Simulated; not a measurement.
```yaml
crystal:
  lattice:
    - [4.05065, -0.00017, 0.03078]
    - [-0.00040, 4.05003, 0.07610]
    - [-0.12473, 2.20913, 27.40642]
  atoms:
    - { symbol: Al, position: [0.01432, 0.89780, 0.19500] }
    - { symbol: Al, position: [0.53219, 0.45307, 0.08957] }
    - { symbol: Al, position: [0.01464, 0.75621, 0.40426] }
    - { symbol: Al, position: [0.51333, 0.32581, 0.29965] }
    - { symbol: Al, position: [0.51175, 0.17525, 0.50939] }
    - { symbol: As, position: [0.02664, 0.43351, 0.14275] }
    - { symbol: As, position: [0.39770, 0.99012, 0.04136] }
    - { symbol: As, position: [0.01261, 0.29102, 0.35238] }
    - { symbol: As, position: [0.51331, 0.86088, 0.24770] }
    - { symbol: As, position: [0.01067, 0.28885, 0.55898] }
    - { symbol: As, position: [0.51354, 0.71312, 0.45716] }
    - { symbol: As, position: [0.51207, 0.43006, 0.74305] }
    - { symbol: As, position: [0.01145, 0.93045, 0.63920] }
    - { symbol: As, position: [0.51490, 0.34196, 0.95660] }
    - { symbol: As, position: [0.00873, 0.85350, 0.85204] }
    - { symbol: Y, position: [0.01175, 0.92900, 0.74744] }
    - { symbol: Y, position: [0.51078, 0.43730, 0.63912] }
    - { symbol: Y, position: [0.00238, 0.84080, 0.95838] }
    - { symbol: Y, position: [0.50758, 0.34949, 0.85036] }
```

The first 11 atoms are the substrate (AlAs-zb), the rest the film (YAs-rs).

Methods: PBE (plane waves to 420 eV, PAW); r2SCAN (plane waves to 500 eV, PAW). Geometries and values that name no level are of the first. Scalar-relativistic, without spin–orbit coupling; the runs are not spin-polarised; PBE gaps are too small against experiment. Its k-point mesh 8×8×1, Fermi–Dirac width 0.05 eV.

Task: Describe the bonding at the interfaces and give the barriers.

Result: A periodic stack without vacuum, rock-salt YAs (0 0 1) on zinc-blende AlAs (0 0 1) (film strained to the substrate, started from cuts of the bulks and a machine-learned relaxation): substrate slab Al5As6, film As4Y4, surface cells [[1, 0], [1, 1]] and [[1, 0], [1, 1]], film strained by -1.7 and -1.7 %, outermost planes As/As and AsY/AsY as cut, which need not be the usual terminations and can put a slab off its formula.
```
Property                                                                                                         Result
------------------------------------------------------------------------------------------------------  ---------------
interface area                                                                                                  16.4 Å²
period                                                                                                          27.36 Å
gaps between the outermost planes at the two interfaces                                                 2.19 and 2.27 Å
As–Y contacts across the interfaces within 1.22 times the sum of covalent radii                          4, mean 3.13 Å
As–As contacts across the interfaces within 1.22 times the sum of covalent radii                         2, mean 2.58 Å
hole barrier (PBE, at the middle of a substrate layer that carries a field)                                     1.13 eV
electron barrier (PBE, at the middle of a substrate layer that carries a field)                                 0.37 eV
hole barrier (r2SCAN on the PBE geometry, at the middle of a substrate layer that carries a field)              1.39 eV
electron barrier (r2SCAN on the PBE geometry, at the middle of a substrate layer that carries a field)          0.47 eV
slope of the mean potential energy in the substrate                                                      -4.2 MV/cm × e
```
